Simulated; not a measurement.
The reference is Cs2AgBiBr6 (space group Fm-3m, No. 225).

```
CELL_PARAMETERS angstrom
      0.00000     5.59369     5.59369
      5.59369     0.00000     5.59369
      5.59369     5.59369     0.00000
ATOMIC_POSITIONS crystal
  Bi 0.00000 0.00000 0.00000
  Ag 0.50000 0.50000 0.50000
  Cs 0.25000 0.25000 0.25000
  Cs 0.75000 0.75000 0.75000
  Br 0.25391 0.74609 0.25391
  Br 0.25391 0.74609 0.74609
  Br 0.74609 0.25391 0.74609
  Br 0.74609 0.25391 0.25391
  Br 0.25391 0.25391 0.74609
  Br 0.74609 0.74609 0.25391
```

Cartesian axes are those of the cell as printed.

Level of theory: Kohn–Sham DFT with the PBEsol functional, run with PAW and 420 eV plane waves, no SOC.

Modification: the cell is stretched by 2.25 % along z with no lateral relaxation, atoms relaxed at fixed cell.

### Question
Predict the stress tensor and what it implies for the stiffness.

### Answer
Stress of the strained cell less that of the base (GPa, compression positive):
```
  -0.36    0.00    0.00
   0.00   -0.36    0.00
   0.00    0.00   -0.85
```

Then −Δσ_ii/ε with ε = 0.0225 gives secant stiffness values (nonlinear terms included at this strain): C33 ≈ 38 GPa, C13 ≈ 16 GPa and C23 ≈ 16 GPa.

Stability against distortions was not tested.
